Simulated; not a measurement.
The starting structures come from a database of crystals and need not be the phases stable at ambient conditions.

By PBEsol, the system below comes out a metal.

Given:

```yaml
crystal:
  lattice:
    - [2.98807, 0.00000, 0.00000]
    - [0.00000, 2.98807, 0.00000]
    - [0.00000, 0.00000, 2.98807]
  atoms:
    - { symbol: Ti, position: [0.50000, 0.50000, 0.50000] }
    - { symbol: Ni, position: [0.00000, 0.00000, 0.00000] }
```

Space group of this cell: Pm-3m, CsCl type. The cell is taken as given; by PBEsol its mean pressure is -3.0 GPa.

G/A is the ballistic conductance per area of the perfect crystal, without any scattering. The current runs along the normal of the first two printed vectors, the (001) plane. All runs by the program, plane waves and PAW, without spin-orbit coupling; the base is PBEsol.

```csv
run,mean pressure (GPa),"G/A, both spins (10¹⁵ S/m²)"
base,-3.0,1.32
all lengths scaled by 0.98,8.3,1.41
all lengths scaled by 1.02,-11.5,1.24
"lengths across the current scaled by 0.98, ions clamped",4.2,1.37
"lengths across the current scaled by 1.02, ions clamped",-8.9,___
"lengths along the current scaled by 0.97, ions clamped",2.3,___
"lengths along the current scaled by 1.03, ions clamped",-7.6,___
```

Q: What belongs in the gaps?

A: 
- lengths across the current scaled by 1.02, ions clamped, G/A, both spins (10¹⁵ S/m²): 1.31
- lengths along the current scaled by 0.97, ions clamped, G/A, both spins (10¹⁵ S/m²): 1.46
- lengths along the current scaled by 1.03, ions clamped, G/A, both spins (10¹⁵ S/m²): 1.25
